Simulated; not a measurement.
Short convergence ladders for a (100) slab of InN (cut from a parent of space group no. 186; 12 atoms in the cell)

```yaml
crystal:
  lattice:
    - [3.52230, 0.00000, 0.00000]
    - [0.00000, 5.67150, 0.00000]
    - [0.00000, 0.00000, 21.11760]
  atoms:
    - { symbol: In, position: [0.25000, 0.00000, 0.33148] }
    - { symbol: In, position: [0.75000, 0.50000, 0.37963] }
    - { symbol: N, position: [0.25000, 0.37900, 0.33148] }
    - { symbol: N, position: [0.75000, 0.87900, 0.37963] }
    - { symbol: In, position: [0.75000, 0.00000, 0.47593] }
    - { symbol: In, position: [0.25000, 0.50000, 0.52407] }
    - { symbol: N, position: [0.75000, 0.37900, 0.47593] }
    - { symbol: N, position: [0.25000, 0.87900, 0.52407] }
    - { symbol: In, position: [0.25000, 0.00000, 0.62037] }
    - { symbol: In, position: [0.75000, 0.50000, 0.66852] }
    - { symbol: N, position: [0.25000, 0.37900, 0.62037] }
    - { symbol: N, position: [0.75000, 0.87900, 0.66852] }
```

Base method: PBE (plane waves, PAW).

Base settings: basis.ecutwfc = 420 eV; kpoints.mp_grid.grid = 5 3 1; hamiltonian.xc = pbe; hamiltonian.pseudopotentials = {kind: paw} (the program's default PAW files); scf.occupations.method = fermi_dirac; scf.occupations.width = 0.05 eV.

The count of work is k-points × plane waves × bands × iterations; it is no time. Core times come from one kind of shared machine, to one figure; runs under 30 s give none.

**The vacuum**

The mesh stays at the base's, so the ladder's end is converged at best in this setting alone.

Only quantities that move along the ladder and can be compared are tabulated.

```csv
vacuum between outermost atoms (Å),free energy less the last step's (meV/atom),largest difference of a force vector from the last step's (eV/Å),count of work / last
3.0,-72.82,0.837,0.24
4.0,-21.00,0.226,0.26
5.0,-5.80,0.071,0.33
6.0,-1.73,0.025,0.35
7.0,-0.57,0.008,0.38
8.0,-0.15,0.003,0.41
10.0,0.00,0.000,0.46
12.0,0.01,0.000,0.52
14.0,0.02,0.000,0.57
17.0,-0.02,0.000,0.65
20.0,0.01,0.000,0.73
25.0,0.00,0.000,0.86
30.0,0.00,0.000,1.0
```

Smallest vacuum between outermost atoms (Å) that holds the free energy within 1 meV/atom of the last step, with all finer ones: 7.0, at 0.38 of the last step's count of work; the step before is off by 1.7 meV/atom.

Smallest vacuum between outermost atoms (Å) that holds the forces within 0.01 eV/Å of the last step, with all finer ones: 7.0, at 0.38 of the last step's count of work; the step before is off by 0.025 eV/Å.

**The k-point mesh**

Only quantities that move along the ladder and can be compared are tabulated.

| kpoints.mp_grid.grid | free energy less the last step's (meV/atom) | largest difference of a force vector from the last step's (eV/Å) | count of work / last | core time / last (rough) |
|---|---|---|---|---|
| 2 1 1 | -22.61 | 0.738 | 0.026 | – |
| 2 2 1 | 95.13 | 0.446 | 0.038 | – |
| 3 2 1 | 16.39 | 0.198 | 0.038 | – |
| 4 3 1 | 3.96 | 0.065 | 0.058 | – |
| 5 3 1 | 0.93 | 0.044 | 0.058 | – |
| 6 4 1 | 0.12 | 0.017 | 0.12 | – |
| 7 4 1 | -0.06 | 0.014 | 0.12 | – |
| 8 5 1 | -0.09 | 0.005 | 0.13 | – |
| 9 6 1 | -0.05 | 0.002 | 0.19 | – |
| 11 7 1 | -0.03 | 0.001 | 0.23 | – |
| 13 8 1 | -0.01 | 0.002 | 0.34 | – |
| 15 9 1 | 0.01 | 0.001 | 0.38 | 0.4 |
| 18 11 1 | 0.01 | 0.000 | 0.58 | 0.6 |
| 21 13 1 | 0.00 | 0.000 | 0.74 | 0.8 |
| 24 15 1 | 0.00 | 0.000 | 1.0 | 1 |

Coarsest kpoints.mp_grid.grid that holds the forces within 0.01 eV/Å of the last step, with all finer ones: 8 5 1, at 0.13 of the last step's count of work; the step before is off by 0.014 eV/Å.

Coarsest kpoints.mp_grid.grid that holds the free energy within 2 meV/atom of the last step, with all finer ones: 5 3 1, at 0.058 of the last step's count of work; the step before is off by 4.0 meV/atom.

**The plane-wave cutoff**

The mesh stays at the base's, so the ladder's end is converged at best in this setting alone.

Only quantities that move along the ladder and can be compared are tabulated.

| basis.ecutwfc | free energy less the last step's (meV/atom) | largest difference of a force vector from the last step's (eV/Å) | count of work / last |
|---|---|---|---|
| 210 eV | 3901.56 | 0.573 | 0.14 |
| 250 eV | 934.08 | 0.101 | 0.18 |
| 295 eV | 207.57 | 0.034 | 0.21 |
| 355 eV | 30.04 | 0.011 | 0.28 |
| 420 eV | 4.12 | 0.001 | 0.35 |
| 505 eV | 0.52 | 0.000 | 0.47 |
| 630 eV | 0.17 | 0.000 | 0.65 |
| 840 eV | 0.00 | 0.000 | 1.0 |

Coarsest basis.ecutwfc that holds the forces within 0.005 eV/Å of the last step, with all finer ones: 420 eV, at 0.35 of the last step's count of work; the step before is off by 0.011 eV/Å.

Coarsest basis.ecutwfc that holds the free energy within 5 meV/atom of the last step, with all finer ones: 420 eV, at 0.35 of the last step's count of work; the step before is off by 30 meV/atom.

On the base run: the starting cell has typed, rounded lattice constants, without a prior relaxation at this level. The slab is cut from that crystal, and its faces are unrelaxed. Its lattice was rescaled by up to half a per cent. Spin polarisation is off, though cut faces can carry moments; the slab shows no gap. In the base run, forces exceed 1 eV/Å. Without a gap this mesh is coarse (it stands for a supercell whose shortest in-plane vector is 17 Å).

Keys are those of the program.
